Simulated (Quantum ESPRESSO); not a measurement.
Output of a Quantum ESPRESSO run (abridged):

```
     Message from routine setup:
     using ibrav=0 with symmetry is DISCOURAGED, use correct ibrav instead
     G-vector sticks info
     --------------------
     sticks:   dense  smooth     PW     G-vecs:    dense   smooth      PW
     Sum         559     439    151                 8657     6231    1211

     bravais-lattice index     =            0
     lattice parameter (alat)  =       6.3650  a.u.
     unit-cell volume          =     182.3385 (a.u.)^3
     number of atoms/cell      =            2
     number of atomic types    =            2
     number of electrons       =        16.00
     number of Kohn-Sham states=           12
     kinetic-energy cutoff     =      40.0000  Ry
     charge density cutoff     =     200.0000  Ry
     scf convergence threshold =      1.0E-08
     mixing beta               =       0.7000
     number of iterations used =            8  plain     mixing
     Exchange-correlation= SLA  PW   PSX  PSC
                           (   1   4  10   8   0   0   0)

     crystal axes: (cart. coord. in units of alat)
               a(1) = (   0.000000   0.707107   0.707107 )
               a(2) = (   0.707107   0.000000   0.707107 )
               a(3) = (   0.707107   0.707107   0.000000 )

     reciprocal axes: (cart. coord. in units 2 pi/alat)
               b(1) = ( -0.707107  0.707107  0.707107 )
               b(2) = (  0.707107 -0.707107  0.707107 )
               b(3) = (  0.707107  0.707107 -0.707107 )

     ./ca_pbesol_v1.uspp.F.UPF
     Pseudo is Ultrasoft + core correction, Zval = 10.0
     Using radial grid of  845 points,  6 beta functions with:
     Q(r) pseudized with  8 coefficients,  rinner =    1.500   1.500   1.500
                                                       1.500   1.500

     ./o_pbesol_v1.2.uspp.F.UPF
     Pseudo is Ultrasoft + core correction, Zval =  6.0
     Using radial grid of  737 points,  5 beta functions with:
     Q(r) pseudized with  8 coefficients,  rinner =    0.900   0.900   0.900
                                                       0.900   0.900

     atomic species   valence    mass     pseudopotential
     Ca               10.00    40.07800     Ca( 1.00)
     O                 6.00    15.99900     O ( 1.00)

     48 Sym. Ops., with inversion, found

   Cartesian axes

     site n.     atom                  positions (alat units)
         1        Ca     tau(   1) = (   0.0000000   0.0000000   0.0000000  )
         2        O      tau(   2) = (   0.7071068   0.7071068   0.7071068  )

   Crystallographic axes

     site n.     atom                  positions (cryst. coord.)
         1        Ca     tau(   1) = (  0.0000000  0.0000000  0.0000000  )
         2        O      tau(   2) = (  0.5000000  0.5000000  0.5000000  )

     number of k points=    72
                       cart. coord. in units 2pi/alat
        k(    1) = (   0.0000000   0.0000000   0.0000000), wk =   0.0011574
        k(    2) = (   0.0589256   0.0589256  -0.0589256), wk =   0.0092593
        k(    3) = (   0.1178511   0.1178511  -0.1178511), wk =   0.0092593
   [... 69 lines left out ...]

     Dense  grid:     8657 G-vectors     FFT dimensions: (  30,  30,  30)

     Smooth grid:     6231 G-vectors     FFT dimensions: (  25,  25,  25)

     Initial potential from superposition of free atoms

     starting charge      15.9948, renormalised to      16.0000

     Self-consistent Calculation

     iteration #  1     ecut=    40.00 Ry     beta= 0.70
     Davidson diagonalization with overlap

---- Real-time Memory Report at c_bands before calling an iterative solver
            69 MiB given to the printing process from OS
            25 MiB allocation reported by mallinfo(arena+hblkhd)
------------------
     ethr =  1.00E-02,  avg # of iterations =  2.1

     total energy              =    -107.14609588 Ry
     estimated scf accuracy    <       0.44763743 Ry

     iteration #  2     ecut=    40.00 Ry     beta= 0.70
     Davidson diagonalization with overlap

---- Real-time Memory Report at c_bands before calling an iterative solver
            83 MiB given to the printing process from OS
            50 MiB allocation reported by mallinfo(arena+hblkhd)
------------------
     ethr =  2.80E-03,  avg # of iterations =  3.7

     total energy              =    -107.12548184 Ry
     estimated scf accuracy    <       1.28554828 Ry

     iteration #  3     ecut=    40.00 Ry     beta= 0.70
     Davidson diagonalization with overlap

---- Real-time Memory Report at c_bands before calling an iterative solver
            83 MiB given to the printing process from OS
            50 MiB allocation reported by mallinfo(arena+hblkhd)
------------------
     ethr =  2.80E-03,  avg # of iterations =  2.8

     total energy              =    -107.37213078 Ry
     estimated scf accuracy    <       0.00760039 Ry

   [... 3 blocks of this kind left out ...]

     iteration #  7     ecut=    40.00 Ry     beta= 0.70
     Davidson diagonalization with overlap

---- Real-time Memory Report at c_bands before calling an iterative solver
            83 MiB given to the printing process from OS
            51 MiB allocation reported by mallinfo(arena+hblkhd)
------------------
     ethr =  1.46E-09,  avg # of iterations =  2.4

     total energy              =    -107.37328305 Ry
     estimated scf accuracy    <       0.00000001 Ry

     iteration #  8     ecut=    40.00 Ry     beta= 0.70
     Davidson diagonalization with overlap

---- Real-time Memory Report at c_bands before calling an iterative solver
            83 MiB given to the printing process from OS
            51 MiB allocation reported by mallinfo(arena+hblkhd)
------------------
     ethr =  8.89E-11,  avg # of iterations =  2.4

     End of self-consistent calculation

          k = 0.0000 0.0000 0.0000 (   749 PWs)   bands (ev):

   -29.3515 -10.1725 -10.1725 -10.1725  -7.5160   7.9294   7.9294   7.9294
    12.7470  14.2079  14.2079  14.2079

     occupation numbers
     1.0000   1.0000   1.0000   1.0000   1.0000   1.0000   1.0000   1.0000
     0.0000   0.0000   0.0000   0.0000

          k = 0.0589 0.0589-0.0589 (   779 PWs)   bands (ev):

   -29.3436 -10.2928 -10.1765 -10.1765  -7.3918   7.6610   7.8255   7.8255
    13.0797  14.1761  14.3332  14.3332

     occupation numbers
     1.0000   1.0000   1.0000   1.0000   1.0000   1.0000   1.0000   1.0000
     0.0000   0.0000   0.0000   0.0000

   [... 70 blocks of this kind left out ...]

     highest occupied, lowest unoccupied level (ev):     7.9294   11.4785

!    total energy              =    -107.37328304 Ry
     estimated scf accuracy    <          4.3E-09 Ry

     The total energy is the sum of the following terms:
     one-electron contribution =     -24.83568585 Ry
     hartree contribution      =      20.43055599 Ry
     xc contribution           =     -19.16958878 Ry
     ewald contribution        =     -83.79856440 Ry

     convergence has been achieved in   8 iterations

     Forces acting on atoms (cartesian axes, Ry/au):

     atom    1 type  1   force =    -0.00000000    0.00000000    0.00000000
     atom    2 type  2   force =     0.00000000    0.00000000   -0.00000000

     Total force =     0.000000     Total SCF correction =     0.000000

          total   stress  (Ry/bohr**3)                   (kbar)     P=        3.79
   0.00002576  -0.00000000  -0.00000000            3.79       -0.00       -0.00
  -0.00000000   0.00002576  -0.00000000           -0.00        3.79       -0.00
  -0.00000000  -0.00000000   0.00002576           -0.00       -0.00        3.79

   JOB DONE.
```

### Question
What input produced this log?

### Answer
Other spellings and defaults could give the same log, and not every line can be read from it. The input that was run (DFT, PBEsol, plane waves, GBRV 1.5 ultrasoft (PBESOL) pseudopotentials):

```fortran
&CONTROL
   calculation = 'scf',
   prefix = 'run',
   outdir = './tmp/',
   pseudo_dir = './',
   verbosity = 'high',
   tprnfor = .true.,
   tstress = .true.,
/
&SYSTEM
   ibrav = 0,
   nat = 2,
   ntyp = 2,
   ecutwfc = 40,
   ecutrho = 200,
   occupations = 'fixed',
   nbnd = 12,
/
&ELECTRONS
   conv_thr = 1.0d-8,
   mixing_beta = 0.7,
/
ATOMIC_SPECIES
Ca    40.0780  ca_pbesol_v1.uspp.F.UPF
O     15.9990  o_pbesol_v1.2.uspp.F.UPF
ATOMIC_POSITIONS {crystal}
Ca    0.0000000000    0.0000000000    0.0000000000
O     0.5000000000    0.5000000000    0.5000000000
K_POINTS {automatic}
12 12 12  0 0 0
CELL_PARAMETERS {angstrom}
   0.0000000000     2.3816830000     2.3816830000
   2.3816830000     0.0000000000     2.3816830000
   2.3816830000     2.3816830000     0.0000000000
```

The starting cell comes from a database of computed structures (which also holds hypothetical and non-ambient phases and stackings), without a prior relaxation at this level. Its lattice was rescaled by a random factor within 2.5 % of one.
